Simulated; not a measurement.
The reference is CuNi3N in the anti-perovskite structure (space group Pm-3m, No. 221; a = 3.684 Å; non-magnetic; a cell from a computed database, its experimental status unchecked). Axes: x, y, z lie along the cube axes.

Computed with PBEsol, PAW, 420 eV (no spin-orbit coupling).

Strains are applied to the cell and any free atomic positions relax; under biaxial strain the out-of-plane vector relaxes too; under stress the whole cell relaxes.

One change was made to it. Results:

The shortest interatomic distance falls by 0.003 Å (1.842 Å → 1.839 Å); the energy hardly moves; the band gap remains zero.

Q: Which change produced these results?
(A) biaxial strain +4.68 %, plane normal [111], relaxed out of plane
(B) biaxial strain −2.64 %, plane normal [001], relaxed out of plane
(C) uniaxial stress, 0.5 GPa compression along z

A: C, uniaxial stress, 0.5 GPa compression along z. For comparison, the energy relative to the base in the other runs: biaxial strain +4.68 %, plane normal [111], relaxed out of plane gives +27 meV/atom; biaxial strain −2.64 %, plane normal [001], relaxed out of plane gives +21 meV/atom.

Without a gap, meshes like the base's 13×13×13 leave anisotropic stresses uncertain by several tenths of a GPa, and small strain energies with them. Beyond what the load breaks, stability against distortions was not tested. Seeded moments were not kept for the base. The final runs are not spin-polarised.
